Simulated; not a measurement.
The parent structure is CoSn (space group P6/mmm, No. 191; a = 5.294 Å, c = 4.235 Å; non-magnetic).

Structures relaxed with PBE (PAW, no SOC).

Base:

Simulated powder pattern, Mo Kα, λ = 0.71073 Å (kinematic, ideal powder, no thermal factors, no anomalous dispersion; the 14 strongest lines at most, above 2 %, up to 2θ = 40°):

```csv
2θ (°),I/Imax (%),hkl
13.12,54,(101)
15.43,51,(110)
17.84,14,(200)
18.22,25,(111)
19.32,31,(002)
20.31,100,(201)
24.82,28,(112)
25.60,18,(211)
26.89,11,(300)
31.15,22,(220)
33.33,11,(302)
34.39,19,(203)
36.92,25,(222)
37.47,14,(401)
```

The change: full substitution Co → Al, then cell and atoms are relaxed.

After the change:

Simulated powder pattern, Mo Kα, λ = 0.71073 Å (kinematic, ideal powder, no thermal factors, no anomalous dispersion; the 14 strongest lines at most, above 2 %, up to 2θ = 40°):

| 2θ (°) | d (Å) | I/Imax (%) | hkl |
|---|---|---|---|
| 11.40 | 3.579 | 100 | (101) |
| 14.03 | 2.910 | 74 | (110) |
| 16.07 | 2.542 | 31 | (002) |
| 16.18 | 2.525 | 20 | (111) |
| 18.11 | 2.258 | 71 | (201) |
| 21.40 | 1.914 | 48 | (112) |
| 22.98 | 1.784 | 32 | (211) |
| 24.43 | 1.680 | 16 | (300) |
| 25.57 | 1.606 | 12 | (103) |
| 28.28 | 1.455 | 18 | (220) |
| 29.28 | 1.406 | 17 | (203) |
| 29.38 | 1.401 | 18 | (302) |
| 30.58 | 1.348 | 13 | (311) |
| 32.69 | 1.263 | 23 | (222) |

The indices refer to each structure's own conventional cell; one index is shown for lines that coincide.

Whether these cells are dynamically stable was not tested. As relaxed here, AlSn is a hypothetical phase, not in the database extracts checked. Seeded moments were not kept for the base. All final runs are without spin polarisation.
